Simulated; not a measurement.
Consider KNbO3 in the cubic perovskite structure (space group Pm-3m, No. 221; a = 3.996 Å). Axes: x, y, z lie along the cube axes.

The values are results of an electronic-structure code, r2SCAN, PAW, cutoff 500 eV, without spin-orbit coupling, not measurements.

A first run, uniaxial strain ε_zz = +1.19 %, gives secant values C11 ≈ 400 GPa and C12 ≈ 78 GPa from its stress. A second run applies uniaxial stress, 5 GPa tension along z.

What does linear elasticity predict for Young's modulus in the second run, and what does the run give?

Linear elasticity: (C11 − C12)(C11 + 2 C12)/(C11 + C12) = 370 GPa. The run gives 370 GPa; any difference comes from nonlinear terms at these strains and numerical noise.

Stability under load was not tested beyond the relaxation. Many cubic perovskites are stable only at high temperature; tilts and polar distortions were not tested. This is not the structure that KNbO3 has at room temperature and ambient pressure.
